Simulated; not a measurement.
Base system: FeSi (space group P2_13, No. 198; ferromagnetic).

```xyz
8
Lattice="4.4313 0.0000 0.0000 0.0000 4.4313 0.0000 0.0000 0.0000 4.4313" Properties=species:S:1:pos:R:3 pbc="T T T"
Fe     0.6163     0.6163     0.6163
Fe     2.8320     1.5993     3.8150
Fe     3.8150     2.8320     1.5993
Fe     1.5993     3.8150     2.8320
Si     3.7441     3.7441     3.7441
Si     1.5285     2.9028     0.6872
Si     0.6872     1.5285     2.9028
Si     2.9028     0.6872     1.5285
```

Cartesian axes are those of the cell as printed.

Computed with Kohn–Sham DFT with the r2SCAN functional, run with PAW and 500 eV plane waves, spin-orbit coupling left out.

Base values:

The shortest interatomic distance is 2.258 Å, the largest site moment is 1.20 μB and the magnetic state is ferromagnetic. The pressure comes out as 0.0 GPa.

Now apply this change: uniaxial strain ε_yy = +2.54 %, all other strain components held at zero, atoms relaxed at fixed cell.

**Question.** Predict the new largest internal atomic displacement.

**Answer.** The largest internal atomic displacement is 0.029 Å.

**Question.** How does this affect the shortest interatomic distance?

**Answer.** The shortest interatomic distance rises by 0.013 Å, from 2.258 Å to 2.271 Å.

**Question.** Predict the new largest site moment.

**Answer.** The largest site moment stays essentially unchanged (1.20 μB against 1.23 μB).

**Question.** What does the calculation give for the magnetic state after the change?

**Answer.** The magnetic state is still ferromagnetic.

**Question.** Predict the new pressure.

**Answer.** The pressure (mean of the normal stresses, compression positive) goes from zero to -5.1 GPa.

Real FeSi has no magnetic order and is a narrow-gap semiconductor at low temperature. The ferromagnetic metal here was reached from ferromagnetic starting moments, and its energy was not compared with that of a non-magnetic state or other magnetic orders. No phonon test of stability was made.
